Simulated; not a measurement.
Input for SnS2 alone, frozen as in its stack with yttrium. This is no longer an intact octahedral (1T) layer: the upper sulfur sheet has been torn off and lies far above the tin:

Input:
```yaml
crystal:
  lattice:
    - [3.664286633, 0.0, 0.0]
    - [-1.832143316, 3.173365311, 0.0]
    - [0.0, 0.0, 32.29]
  atoms:
    - { symbol: S, position: [0.666666667, 0.333333333, 0.240560722] }
    - { symbol: Sn, position: [0.0, 0.0, 0.286863954] }
    - { symbol: S, position: [0.333333333, 0.666666667, 0.413953268] }
  symmetry: { detect: true }
basis:
  ecutwfc: 420
  ecutrho_ratio: 4
  xc_grid: 2
kpoints:
  mp_grid: { grid: [15, 15, 1] }
hamiltonian:
  xc: pbe
  dispersion: none
  pseudopotentials: { kind: paw }
scf:
  n_extra_bands: 8
  occupations: { method: fermi_dirac, width: 0.05 }
output:
  forces: true
  eigenstates:
    kpoints:
      - [0.0, 0.0, 0]
      - [0.333333, 0.333333, 0]
      - [-0.5, 0.0, 0]
      - [0.166667, 0.166667, 0]
    e_range: [-3, 3.5]
    localisation: true
  eigenvalues: true
efield:
  axis: 3
  dipole_correction: true
```

All values below come from PBE (plane waves to 420 eV, PAW). Spin–orbit coupling is left out. The run is not spin-polarised, so a magnetic state, which the loose sulfur sheet may favour, was not tried. Its k-point mesh 15×15×1, Fermi–Dirac width 0.05 eV. A dipole correction is on.

Question: What does the end of the output print (band table and long remarks left out, numbers rounded to eight decimals)?

Answer: 
```
SCF converged after 9 iterations
Free energy (F): -7826.204336 eV
Harris-Foulkes:  -7826.204336 eV  (|F-HF|=6.36e-8)
Internal energy: -7826.142685 eV  (E = F + TS)
E sigma→0 (E₀):  -7826.173510 eV
Entropy (-TS):   -0.061652 eV (-20.551 meV/atom)
Fermi energy:    -4.266180 eV
Dipole field:    D = -0.029009 V/Å  (p = -0.060193 e·Å, saw-weighted, corrected)
Work function:   Φ+ = 7.2221 eV   Φ− = 6.2854 eV
Levels:          The Fermi level and band energies are counted from a zero that moves with the ramp; work functions are not
--- Per-component energies (eV) ---
  E_band       = -387.399650
  E_kinetic    = 391.248218
  E_local      = -19131.632361  (includes V_loc(G=0)·N_el)
  E_nonlocal   = 25.158178
  E_hartree    = 9477.265002
  E_xc         = -571.685088
  E_vxc        = -263.657189  (∫ρ·V_xc dr)
  E_paw        = -5335.118386  (= ΣΔE_a)
  E_vpaw       = -362.537359  (= ΣTr[D̂ρ^β])
  E_aug_tail   = 0.000003  (compensation charges beyond the density's cutoff)
  E_efield     = 0.000873  (sawtooth field / dipole correction)
  E_vefield    = -0.527960  (∫n·V_field dr)
  E_ewald      = 7318.620876
  E_smearing   = -0.061652  (= −TS)
  E_closure    = 0.000000  (closes the sum)
  Σ components = -7826.204336   (vs F -7826.204336, Δ=0.00e0)
--- Forces (eV/Å), atoms counted from 1 ---
  atom   1  S      0.00000000     0.00000000    -0.03606397
  atom   2  Sn    0.00000000    0.00000000     0.14939609
  atom   3  S      0.00000000     0.00000000    -0.11331897
  max |Σ_I F_I| component: 1.31e-5 eV/Å
```

Cost: roughly 40 core-seconds.
